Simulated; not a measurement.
The parent structure is CuI in the zinc blende structure (space group F-43m, No. 216; a = 6.078 Å).

(Cell as relaxed with PBE.)

Levels (PAW, earlier PAW set): PBE (420 eV, scalar-relativistic without spin-orbit coupling); r2SCAN (500 eV, without spin-orbit coupling).

Each level relaxes its own structure.

```csv
base,PBE,r2SCAN
volume per atom,28.06 Å³,27.28 Å³
lattice parameter a,6.078 Å,6.021 Å
band gap,1.10 eV,1.67 eV
```

It is then changed as follows: cell and atoms relaxed at a pressure of 100 GPa.

```json
[
 {"quantity": "smallest direct gap", "PBE": "3.18 eV", "r2SCAN": "?"},
 {"quantity": "band gap", "PBE": "1.08 eV", "r2SCAN": "?"},
 {"quantity": "shift of the gap caused by the change", "PBE": "-0.02 eV", "r2SCAN": "?"}
]
```

**Question.** Predict the r2SCAN column.

**Answer.** 
- smallest direct gap, r2SCAN: 3.89 eV
- band gap, r2SCAN: 1.30 eV
- shift of the gap caused by the change, r2SCAN: -0.37 eV

PBE's smallest direct gap lies 0.71 eV below r2SCAN's; PBE's band gap lies 0.22 eV below r2SCAN's; PBE's shift of the gap caused by the change lies 0.35 eV above r2SCAN's. Neither level is exact; r2SCAN is the comparison here, not a measurement.

Spin-orbit coupling, missing from the scalar runs, can matter with I. Load acts through the strain it causes; cell and atoms are relaxed under it. Stability against distortions was not tested. Tetrahedral semiconductors of this kind turn to denser phases somewhere between about 1 and 50 GPa; those were not computed, so compressed cells here can lie past the real transition. All final runs are without spin polarisation.
